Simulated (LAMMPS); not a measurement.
Size series of Si (diamond structure), shape sphere, heated in steps at 2.5e+12 K/s, fast enough to overshoot.

Method: classical MD, pair style tersoff, file SiC_Erhart-Albe.tersoff; code LAMMPS. The potential was made for silicon, carbon and silicon carbide. Even so, the melting temperatures below, which include overshoot from the fast heating, lie well above the measured one of bulk silicon, though small particles should melt below the bulk.

| atoms | melting temperature |
|---|---|
| 87 | - |
| 175 | - |
| 705 | about 2250 K (steps of 51 K) |
| 1683 | about 2400 K (steps of 51 K) |

Caution (rows 87; 175): the potential energy dips on heating as the particle rearranges, so no melting point is read from it.
